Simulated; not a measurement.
# Carrier properties of BaTiO₃ under load (space group P4/mmm)

Given:

```
CELL_PARAMETERS angstrom
      3.97750     0.00000     0.00000
      0.00000     3.97750     0.00000
      0.00000     0.00000     3.94056
ATOMIC_POSITIONS crystal
  Ba 0.50000 0.50000 0.50000
  Ti 0.00000 0.00000 0.00000
  O  0.50000 0.00000 0.00000
  O  0.00000 0.50000 0.00000
  O  0.00000 0.00000 0.50000
```

Computed with PBEsol with spin-orbit coupling, rigid bands (plane waves, PAW). Condition of this run: uniaxial stress zz = 2 GPa (compression positive) (the target of the relaxation). How the cell was made: cell and atoms relaxed with PBEsol, then loaded as said.

The band gap is 1.79 eV, the electron conductivity mass (300 K, dilute) is 0.62 (x), 0.62 (y), 0.85 (z) mₑ and the hole conductivity mass (300 K, dilute) is 2.1 (x), 2.1 (y), 1.48 (z) mₑ. The effective density of states N_c (300 K) is 5.1e19 cm⁻³ and the effective density of states N_v (300 K) is 2.9e20 cm⁻³. The density-of-states mass, electrons comes out as 1.60 mₑ and the density-of-states mass, holes is 5.1 mₑ. The Seebeck coefficient, n-type 1e19 cm⁻³, 300 K, averaged over directions, is -402 μV/K and the Seebeck coefficient, p-type 1e19 cm⁻³, 300 K, averaged likewise, is 542 μV/K.

Rigid bands; masses and Seebeck coefficients take one relaxation time τ for all states and one kind of carrier; polarons and phonon drag are left out.

BaTiO3 under load (space group P4/mmm) is not the form stable at room temperature and pressure; it is the cubic high-temperature perovskite squeezed along z, with Ti held at the centre of its octahedron by symmetry, so the ferroelectric displacement and its effect on the gap and masses are left out.
